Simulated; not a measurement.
## BAs: element substitutions

Start from BAs in the zinc blende structure (space group F-43m, No. 216; a = 4.768 Å).

Each row replaces one element on all its sites; cell and atoms are relaxed.

Levels (PAW, earlier PAW set): PBEsol (420 eV, without spin-orbit coupling); r2SCAN (500 eV, no SOC); PBEsol+SOC (420 eV, noncollinear with spin-orbit coupling).

Band gaps by level, all at the geometries relaxed with PBEsol:

```tsv
case	PBEsol	r2SCAN	PBEsol+SOC
base	1.08 eV	1.37 eV	1.02 eV
As → Ga	zero	zero	zero
As → P	1.11 eV	1.39 eV	1.10 eV
As → Au	zero	zero	zero
```

Single points use the geometry relaxed with PBEsol. The spin-orbit shifts are approximate. Whether these cells are dynamically stable was not tested. As relaxed here, GaB and AuB are hypothetical phases, not in the database extracts checked. The runs without spin-orbit coupling are not spin-polarised.
